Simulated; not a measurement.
Band structure of a (001) slab of TiO2 (cut from a parent of space group no. 141; 12 atoms in the cell).

```yaml
crystal:
  lattice:
    - [3.78254, 0.00000, 0.00000]
    - [0.00000, 3.78254, 0.00000]
    - [0.00000, 0.00000, 19.20300]
  atoms:
    - { symbol: Ti, position: [0.99044, 0.00129, 0.73588] }
    - { symbol: Ti, position: [0.99774, 0.49519, 0.36381] }
    - { symbol: Ti, position: [0.48990, 0.50226, 0.49018] }
    - { symbol: Ti, position: [0.49830, 0.99824, 0.61643] }
    - { symbol: O, position: [0.00805, 0.49757, 0.46950] }
    - { symbol: O, position: [0.99777, 0.01078, 0.34254] }
    - { symbol: O, position: [0.50497, 0.50932, 0.38592] }
    - { symbol: O, position: [0.00308, 0.48723, 0.25934] }
    - { symbol: O, position: [0.49884, 0.00225, 0.71728] }
    - { symbol: O, position: [0.50491, 0.49514, 0.59405] }
    - { symbol: O, position: [0.00366, 0.99410, 0.63584] }
    - { symbol: O, position: [0.50234, 0.00662, 0.51085] }
```

Method: LDA (PW92), PAW files made with PBE (plane waves).

Settings: kpoints.mp_grid.grid = 4 4 1; hamiltonian.xc = lda; hamiltonian.pseudopotentials = {kind: paw} (the program's default PAW files); scf.occupations.method = gaussian; scf.occupations.width = 0.0037 Ry; kpoints.band_path.path = [[0.5, 0.5, 0.0], [0.0, 0.0, 0.0], [0.0, 0.5, 0.0], [0.5, 0.5, 0.0]]; kpoints.band_path.npoints = 16; efield.axis = 3; efield.dipole_correction = true.

The starting cell comes from a database of computed structures (which also holds hypothetical and non-ambient phases and stackings), without a prior relaxation at this level. The slab is cut from that crystal (anatase), and its faces are unrelaxed. They also differ: one ends on Ti and the other on O, so the slab is polar and carries a large dipole. Some electron density reaches into the region of the dipole correction, so the levels are approximate. Its atoms were displaced at random. Spin polarisation is off, so a magnetic state, if there is one, cannot be reached.

Levels in eV from the Fermi level, bands 45 to 52:
| point | 45 | 46 | 47 | 48 | 49 | 50 | 51 | 52 |
|---|---|---|---|---|---|---|---|---|
| M | -0.87 | -0.39 | -0.23 | 0.18 | 0.20 | 0.79 | 0.81 | 1.05 |
| Γ | -1.06 | -1.05 | -0.48 | 0.01 | 0.03 | 0.18 | 0.37 | 0.49 |
| X | -1.45 | -0.85 | -0.14 | -0.11 | -0.03 | 0.23 | 0.71 | 1.09 |

Bands cross the Fermi level along this path, so this polar, unrelaxed slab is metallic at this level. That says nothing about bulk anatase, which is an insulator.

Keys are those of the program.
